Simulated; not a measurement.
**MoS2 under a change: S → Se**

Consider MoS2 in the 2H-MoS2 type structure (space group P6_3/mmc, No. 194; a = 3.109 Å, c = 11.709 Å; layered, stacked along the Cartesian z axis).

Modification: full substitution S → Se, then cell and atoms are relaxed.

Computed with Kohn–Sham DFT with the PBEsol-D3(BJ) functional, run with PAW and 420 eV plane waves, without spin-orbit coupling, earlier PAW set. Γ-centred 12×12×3 mesh, Fermi–Dirac width 0.05 eV.

The volume per atom rises by 2.23 Å³ to 18.57 Å³ and the density rises by 2.144 g/cm³ to 7.57 g/cm³. The lattice parameter a grows by 0.2243 bohr (5.875 bohr → 6.100 bohr) and the c/a ratio increases by 0.059 to 3.825. The space group remains P6_3/mmc (No. 194) and the band gap goes up by 0.015 eV (0.52 eV → 0.54 eV). The smallest direct gap falls by 0.255 eV, from 1.79 eV to 1.54 eV and the width of the top valence band falls by 0.35 eV to 1.53 eV. The hole mass becomes 2.1 mₑ along c, 0.63 mₑ across (at Γ) (base: 1.1 mₑ along c, 0.50 mₑ across (at Γ)) and the valence-band top at Γ (three highest levels, from the VBM) goes from 0.00, -0.96, -1.60 eV to 0.00, -0.52, -1.48 eV.

Final structure:

```xyz
6
Lattice="3.2277 0.0000 0.0000 -1.6139 2.7953 0.0000 0.0000 0.0000 12.3475" Properties=species:S:1:pos:R:3 pbc="T T T"
Mo     0.0000     1.8635     3.0869
Mo     1.6139     0.9318     9.2606
Se     0.0000     1.8635     7.5902
Se     1.6139     0.9318     1.4165
Se     1.6139     0.9318     4.7573
Se     0.0000     1.8635    10.9310
```

Cost of the whole job for the changed cell (relaxation, final SCF and bands): roughly 100 core-seconds.

Masses are band curvatures over ±0.01 Å⁻¹ around the edge. Whether these cells are dynamically stable was not tested.
